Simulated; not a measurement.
ScSi (Cmcm, No. 63; cell taken from a computed entry), treated with PBE-D4 (PAW).

Run with plane-wave cutoff 500 eV, scalar-relativistic PAW data made under PBE.

Computed at the level's own relaxed cell.

Q: Predict the volume per atom.

A: 
- volume per atom = 17.60 Å³/atom

Note: the relaxation could not lower the start's symmetry, so the cell can be a saddle point above a distorted one.

Computed values are for the static lattice.

Cost on a shared machine: roughly 100 core-seconds.
